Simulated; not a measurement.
## SnO: response to strain

The reference is SnO (space group Cmce, No. 64, as relaxed; a layered polymorph, not the common tetragonal litharge phase).

```yaml
crystal:
  lattice:
    - [2.25447, -2.58128, 0.00000]
    - [2.25447, 2.58128, 0.00000]
    - [0.00000, 0.00000, 12.14426]
  atoms:
    - { symbol: Sn, position: [0.07038, 0.92962, 0.00045] }
    - { symbol: Sn, position: [0.92962, 0.07038, 0.50045] }
    - { symbol: Sn, position: [0.43025, 0.56975, 0.22877] }
    - { symbol: Sn, position: [0.56975, 0.43025, 0.72877] }
    - { symbol: O, position: [0.47130, 0.52870, 0.05378] }
    - { symbol: O, position: [0.52870, 0.47130, 0.55378] }
    - { symbol: O, position: [0.02937, 0.97063, 0.17546] }
    - { symbol: O, position: [0.97063, 0.02937, 0.67546] }
```

Cartesian axes are those of the cell as printed.

Strains are applied to the cell and any free atomic positions relax; under biaxial strain the out-of-plane vector relaxes too.

Levels (PAW): r2SCAN+rVV10 (500 eV, scalar-relativistic without spin-orbit coupling); HSE06 (420 eV, no spin-orbit coupling).

Band gaps by level, all at the geometries relaxed with r2SCAN+rVV10:

```json
[
 {"case": "base", "r2SCAN+rVV10": "1.64 eV", "HSE06": "2.10 eV"},
 {"case": "biaxial strain −3.70 %, plane normal [001], relaxed out of plane", "r2SCAN+rVV10": "1.65 eV", "HSE06": "[?]"},
 {"case": "uniaxial strain ε_zz = +2.47 %", "r2SCAN+rVV10": "1.78 eV", "HSE06": "[?]"},
 {"case": "strain tensor (xx, yy, zz, yz, xz, xy) = (−2.53, +0.57, −0.84, +0.59, −0.77, −0.16) %", "r2SCAN+rVV10": "1.53 eV", "HSE06": "[?]"},
 {"case": "strain tensor (xx, yy, zz, yz, xz, xy) = (−0.41, +1.40, −2.04, −2.18, −0.09, −0.44) %", "r2SCAN+rVV10": "1.48 eV", "HSE06": "1.92 eV"}
]
```

Q: Complete the table.

A: 
- biaxial strain −3.70 %, plane normal [001], relaxed out of plane, HSE06: 2.09 eV
- uniaxial strain ε_zz = +2.47 %, HSE06: 2.25 eV
- strain tensor (xx, yy, zz, yz, xz, xy) = (−2.53, +0.57, −0.84, +0.59, −0.77, −0.16) %, HSE06: 1.97 eV

Single points use the geometry relaxed with r2SCAN+rVV10. HSE06 gaps are upper bounds (no full band path). No phonon test of stability was made.
